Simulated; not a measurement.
Starting geometry of a relaxation of a model of amorphous Si₂₀O₃₀F₂₀, as a machine-learned potential (CHGNet) left it. It is a model cell: composition and starting density were chosen by hand, and all elements were melted together.

```yaml
crystal:
  lattice:
    - [10.39776, 0.00000, 0.00000]
    - [0.00000, 10.39776, 0.00000]
    - [0.00000, 0.00000, 10.39776]
  atoms:
    - { symbol: Si, position: [0.26130, 0.29275, 0.60962] }
    - { symbol: Si, position: [0.77986, 0.69185, 0.56560] }
    - { symbol: Si, position: [0.60131, 0.86165, 0.93861] }
    - { symbol: Si, position: [0.37191, 0.96051, 0.23201] }
    - { symbol: Si, position: [0.03097, 0.23388, 0.77014] }
    - { symbol: Si, position: [0.00606, 0.41098, 0.99036] }
    - { symbol: Si, position: [0.31840, 0.74357, 0.59987] }
    - { symbol: Si, position: [0.22525, 0.45127, 0.36479] }
    - { symbol: Si, position: [0.60371, 0.15924, 0.54085] }
    - { symbol: Si, position: [0.38014, 0.70124, 0.89838] }
    - { symbol: Si, position: [0.41907, 0.67870, 0.34290] }
    - { symbol: Si, position: [0.48628, 0.25674, 0.79248] }
    - { symbol: Si, position: [0.94266, 0.36769, 0.36457] }
    - { symbol: Si, position: [0.75009, 0.35906, 0.12633] }
    - { symbol: Si, position: [0.56430, 0.12344, 0.05060] }
    - { symbol: Si, position: [0.63442, 0.59073, 0.98167] }
    - { symbol: Si, position: [0.09248, 0.70089, 0.99188] }
    - { symbol: Si, position: [0.09315, 0.89960, 0.21800] }
    - { symbol: Si, position: [0.95202, 0.82680, 0.74864] }
    - { symbol: Si, position: [0.12984, 0.84544, 0.52369] }
    - { symbol: O, position: [0.48309, 0.58877, 0.93834] }
    - { symbol: O, position: [0.35828, 0.70024, 0.74305] }
    - { symbol: O, position: [0.55336, 0.16199, 0.68755] }
    - { symbol: O, position: [0.46777, 0.05581, 0.15420] }
    - { symbol: O, position: [0.01556, 0.56520, 0.00369] }
    - { symbol: O, position: [0.42966, 0.70462, 0.49729] }
    - { symbol: O, position: [0.27232, 0.89585, 0.57807] }
    - { symbol: O, position: [0.22903, 0.95973, 0.16846] }
    - { symbol: O, position: [0.06265, 0.77627, 0.12644] }
    - { symbol: O, position: [0.34699, 0.30901, 0.74098] }
    - { symbol: O, position: [0.24669, 0.67710, 0.97512] }
    - { symbol: O, position: [0.66059, 0.22897, 0.11731] }
    - { symbol: O, position: [0.86663, 0.70770, 0.69318] }
    - { symbol: O, position: [0.44429, 0.84001, 0.94117] }
    - { symbol: O, position: [0.64486, 0.00165, 0.99048] }
    - { symbol: O, position: [0.04400, 0.36915, 0.84538] }
    - { symbol: O, position: [0.07007, 0.45641, 0.33889] }
    - { symbol: O, position: [0.48094, 0.19058, 0.93405] }
    - { symbol: O, position: [0.01911, 0.89360, 0.62291] }
    - { symbol: O, position: [0.04607, 0.77690, 0.86228] }
    - { symbol: O, position: [0.41690, 0.81084, 0.25727] }
    - { symbol: O, position: [0.17180, 0.69195, 0.55322] }
    - { symbol: O, position: [0.66879, 0.74201, 0.01624] }
    - { symbol: O, position: [0.86557, 0.35114, 0.02063] }
    - { symbol: O, position: [0.25895, 0.41750, 0.51542] }
    - { symbol: O, position: [0.66362, 0.48640, 0.09370] }
    - { symbol: O, position: [0.11577, 0.24613, 0.64114] }
    - { symbol: O, position: [0.82256, 0.37797, 0.26504] }
    - { symbol: O, position: [0.09403, 0.86982, 0.37319] }
    - { symbol: O, position: [0.29580, 0.58362, 0.31752] }
    - { symbol: F, position: [0.57767, 0.38014, 0.80312] }
    - { symbol: F, position: [0.72852, 0.55803, 0.86375] }
    - { symbol: F, position: [0.99045, 0.22126, 0.36894] }
    - { symbol: F, position: [0.56924, 0.02498, 0.47678] }
    - { symbol: F, position: [0.10821, 0.34584, 0.08631] }
    - { symbol: F, position: [0.32654, 0.17573, 0.53584] }
    - { symbol: F, position: [0.35229, 0.02340, 0.36926] }
    - { symbol: F, position: [0.98158, 0.00243, 0.19352] }
    - { symbol: F, position: [0.89037, 0.40484, 0.50437] }
    - { symbol: F, position: [0.67697, 0.58042, 0.58458] }
    - { symbol: F, position: [0.28567, 0.33654, 0.28116] }
    - { symbol: F, position: [0.70920, 0.82356, 0.53095] }
    - { symbol: F, position: [0.75597, 0.17252, 0.53163] }
    - { symbol: F, position: [0.63519, 0.84927, 0.78806] }
    - { symbol: F, position: [0.86739, 0.65989, 0.44286] }
    - { symbol: F, position: [0.86584, 0.93666, 0.81258] }
    - { symbol: F, position: [0.88375, 0.20415, 0.74046] }
    - { symbol: F, position: [0.54848, 0.60583, 0.30301] }
    - { symbol: F, position: [0.54645, 0.27560, 0.45777] }
    - { symbol: F, position: [0.08355, 0.11741, 0.85673] }
```

Method: PBE, scalar-relativistic without spin-orbit coupling (plane waves to 420 eV, PAW). Sampling: the zone centre alone; Fermi-Dirac width 0.02 eV; no spin polarisation. The cell may change its volume and shape.

Cut-offs for bonds: Si-Si 2.60 Å, Si-O 1.90 Å, Si-F 1.84 Å, O-O 1.58 Å, O-F 1.48 Å, F-F 1.37 Å. Two cations that share two anions don't count as bonded, nor two that share one unless they lie closer than Si-Si 2.38 Å.

### Question
What does the relaxation do?

### Answer
The energy falls by 25 meV/atom in 57 steps, and the largest force component goes from 0.65 to 0.016 eV/Å. Self-consistency was reached. The volume changes by +6.9 %, to 1201.4 Å³ (the energy change holds a step of up to some meV/atom where a fresh plane-wave basis is taken at the new cell). Stress components of up to 0.1 GPa stay. Mean coordination at one set of cut-offs (metal atoms count anions alone where O, N, F or Cl are present): Si 4.00 to 4.00, O 2.00 to 2.00, F 1.00 to 1.00.

### Question
How do the atoms move (Å, apart from the cell's own change and a common shift)?

### Answer

| atom | dx | dy | dz |
|---|---|---|---|
| F56 | -1.17 | -0.04 | 0.44 |
| F67 | 1.00 | -0.68 | -0.30 |
| F55 | -0.99 | -0.47 | 0.29 |
| F52 | -0.86 | 0.71 | 0.00 |
| F64 | 0.23 | 0.93 | 0.54 |
| O47 | 0.30 | 0.85 | 0.62 |
| F66 | 0.51 | -0.61 | -0.67 |
| F70 | 0.48 | 0.53 | 0.59 |
| F58 | 0.27 | -0.52 | -0.68 |
| F60 | 0.14 | -0.79 | -0.31 |
| O39 | 0.18 | -0.61 | -0.51 |
| F62 | -0.31 | -0.71 | 0.15 |
| O35 | -0.17 | 0.11 | 0.73 |
| F63 | -0.12 | 0.47 | 0.59 |
| F68 | -0.40 | 0.52 | 0.33 |
| Si19 | 0.24 | -0.54 | -0.43 |
| O44 | -0.37 | 0.54 | -0.15 |
| F65 | -0.61 | 0.12 | -0.27 |
| F61 | -0.41 | 0.42 | -0.32 |
| O25 | 0.51 | -0.38 | 0.03 |
| O40 | 0.28 | -0.45 | -0.34 |
| O36 | -0.58 | -0.19 | 0.12 |
| O33 | 0.06 | -0.55 | -0.25 |
| F53 | -0.35 | 0.18 | 0.46 |
| F69 | 0.32 | -0.24 | -0.42 |
| O49 | 0.09 | -0.41 | -0.36 |
| O41 | -0.17 | 0.42 | 0.31 |
| Si2 | -0.18 | -0.48 | -0.19 |
| O29 | 0.35 | -0.21 | -0.35 |
| Si20 | 0.07 | -0.43 | -0.28 |
| O21 | -0.20 | 0.11 | 0.45 |
| O30 | 0.43 | -0.05 | -0.26 |
| Si18 | 0.18 | -0.24 | -0.38 |
| F59 | 0.36 | 0.29 | -0.06 |
| Si3 | 0.03 | 0.30 | 0.34 |
| F54 | 0.33 | -0.02 | 0.28 |
| Si16 | -0.24 | 0.30 | 0.19 |
| F51 | 0.39 | -0.13 | -0.13 |
| Si17 | 0.32 | -0.24 | -0.14 |
| O38 | 0.24 | -0.26 | -0.23 |
| Si5 | 0.30 | 0.13 | 0.27 |
| Si11 | -0.20 | 0.29 | 0.21 |
| F57 | 0.12 | 0.37 | 0.04 |
| O43 | -0.08 | 0.22 | 0.30 |
| Si4 | -0.09 | 0.33 | 0.14 |
| Si6 | -0.33 | -0.14 | 0.04 |
| O42 | 0.00 | -0.35 | -0.08 |
| Si12 | 0.26 | -0.07 | -0.22 |
| O26 | -0.24 | 0.01 | 0.25 |
| O24 | -0.12 | 0.31 | 0.05 |
| O50 | -0.14 | 0.27 | -0.09 |
| O45 | 0.15 | -0.13 | -0.24 |
| O27 | -0.02 | -0.24 | -0.18 |
| Si14 | -0.03 | 0.27 | -0.07 |
| O23 | -0.14 | 0.06 | -0.20 |
| Si8 | -0.08 | 0.11 | -0.20 |
| O34 | 0.21 | 0.04 | -0.09 |
| O31 | 0.17 | 0.11 | 0.11 |
| O22 | -0.13 | -0.12 | 0.16 |
| O32 | -0.03 | 0.21 | 0.02 |
| Si7 | -0.12 | -0.15 | 0.04 |
| O48 | 0.12 | 0.14 | -0.06 |
| O46 | 0.06 | 0.18 | 0.03 |
| Si10 | 0.02 | 0.04 | 0.17 |
| Si13 | 0.05 | 0.14 | 0.07 |
| Si1 | -0.06 | 0.09 | 0.11 |
| Si15 | -0.01 | 0.07 | 0.13 |
| O37 | 0.04 | 0.03 | -0.14 |
| O28 | 0.02 | 0.14 | -0.03 |
| Si9 | 0.12 | 0.06 | 0.05 |
